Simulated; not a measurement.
**MgTe, response to strain**

The reference is MgTe in the wurtzite structure (space group P6_3mc, No. 186; a = 4.561 Å, c = 7.413 Å). Axes: x lies along a and z along c of the hexagonal cell.

Strains are applied to the cell and any free atomic positions relax; under biaxial strain the out-of-plane vector relaxes too.

Levels (PAW): PBEsol (420 eV, no SOC); HSE06 (420 eV, no spin-orbit coupling).

Band gaps by level, all at the geometries relaxed with PBEsol:

```json
[
 {"case": "base", "PBEsol": "2.39 eV", "HSE06": "3.37 eV"},
 {"case": "biaxial strain −2.92 %, plane normal [001], relaxed out of plane", "PBEsol": "2.34 eV", "HSE06": "3.32 eV"},
 {"case": "biaxial strain +2.15 %, plane normal [001], relaxed out of plane", "PBEsol": "2.14 eV", "HSE06": "3.10 eV"},
 {"case": "isotropic strain −5.47 %", "PBEsol": "2.98 eV", "HSE06": "3.83 eV"}
]
```

Single points use the geometry relaxed with PBEsol. HSE06 gaps are upper bounds (no full band path). With Te present, leaving out spin-orbit coupling can change the band edges. Stability against distortions was not tested.
